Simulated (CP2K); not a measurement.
Checking a run of CP2K on Te₂MoW₃S₆ (P3m1, 12 atoms in the cell). The aim is a self-consistent single point with DFT PBEsol, GPW, DZVP-MOLOPT-SR-GTH basis, GTH-PBE potentials (GTH_POTENTIALS).

Cell that was meant: a = 3.2650 Å, b = 3.2650 Å, c = 37.1243 Å, α = 90.00°, β = 90.00°, γ = 120.00°.

Part of the input:

```
      REL_CUTOFF 50
      NGRIDS 5
    &END MGRID
    &POISSON
      PERIODIC NONE
      POISSON_SOLVER MT
    &END POISSON
    &SCF
      SCF_GUESS ATOMIC
      EPS_SCF 1E-6
```

The program printed (abridged):

```
 GLOBAL| Method name                                                        CP2K
   [... lines left out ...]
 *** sections &CELL and &POISSON do not match                             ***

 Extrapolation method: initial_guess

 Number of electrons:                                                        104
 Number of occupied orbitals:                                                 52
 Number of molecular orbitals:                                                69

 Number of orbital functions:                                                208
 Number of independent orbital functions:                                    208
 SCF WAVEFUNCTION OPTIMIZATION

  Step     Update method      Time    Convergence         Total energy    Change
     1 NoMix/Diag. 0.30E+00      -     0.98359872      -334.8130654508 -3.35E+02
     2 Broy./Diag. 0.30E+00      -     1.15046312      -314.3861350066  2.04E+01
     3 Broy./Diag. 0.30E+00      -     0.79191463      -329.1120571741 -1.47E+01
     4 Broy./Diag. 0.30E+00      -     0.08878151      -339.2094598727 -1.01E+01
     5 Broy./Diag. 0.30E+00      -     0.12093145      -339.6394906492 -4.30E-01
     6 Broy./Diag. 0.30E+00      -     0.05319617      -339.9814338089 -3.42E-01
   [... 23 lines left out ...]
    30 Broy./Diag. 0.30E+00      -     0.00000118      -339.1991109709 -4.83E-05
    31 Broy./Diag. 0.30E+00      -     0.00000227      -339.1991325535 -2.16E-05
    32 Broy./Diag. 0.30E+00      -     0.00000140      -339.1991310902  1.46E-06
    33 Broy./Diag. 0.30E+00      -     0.00000055      -339.1991248240  6.27E-06
  *** SCF run converged in    33 steps ***

  Overlap energy of the core charge distribution:               0.00000001335029
  Self energy of the core charge distribution:               -616.15312208310820
  Core Hamiltonian energy:                                    146.99280888931077
  Hartree energy:                                             179.59301308636128
  Exchange-correlation energy:                                -49.63137420823397
  Smearing free energy correction:                             -0.00045053474515
  Fermi energy:                                                 0.28510353951895

  Total energy:                                              -339.19912482398672

 ENERGY| Total FORCE_EVAL ( QS ) energy [hartree]           -339.199132630895406

   [... lines left out ...]
 STRESS|                        x                   y                   z
 STRESS|      x       -6.11302217555E+06  -2.46586566447E+06  -4.15495214980E+03
 STRESS|      y       -2.46586566447E+06  -8.96035759938E+06   2.39887798133E+03
 STRESS|      z       -4.15495214980E+03   2.39887798133E+03  -6.49664642981E+06
 STRESS| 1/3 Trace                                            -7.19000873491E+06
```

Q: Is anything amiss in this input, and did it matter?

A: The run is not sound. The fault is a Poisson solver that does not fit the cell's periodicity. The periodicity of the electrostatics has to match that of the cell. To fix it, match the two. The run converged in 33 iterations without an error; against the sound input the free energy goes up by 25.2 eV/atom, the pressure goes from -1.42 to -719.0 GPa and the largest force goes from 0.200 to 49.82 eV/Å. The full log also holds: “WARNING in pw_env_methods.F:755 :: The selected periodicities in the  sections &CELL and &POISSON do not match”.

The sound input it was made from differs as follows (other fixes are possible):
```diff
-    &POISSON
-      PERIODIC NONE
-      POISSON_SOLVER MT
-    &END POISSON
```

With that input, the run converged in 30 iterations: free energy E − TS -9532.9302 eV; Fermi level (on the code's own zero) 4.80 eV; pressure -1.42 GPa; largest force (vector length) 0.200 eV/Å (DFT PBEsol, GPW, DZVP-MOLOPT-SR-GTH basis, GTH-PBE potentials (GTH_POTENTIALS)).

On the sound input: the starting cell comes from a database of computed structures (which also holds hypothetical and non-ambient phases and stackings), without a prior relaxation at this level. Its lattice was rescaled by a random factor within 2.5 % of one. Spin polarisation is off. Values carry the incompleteness of an atom-centred basis. The potentials were made for another functional than the one used.
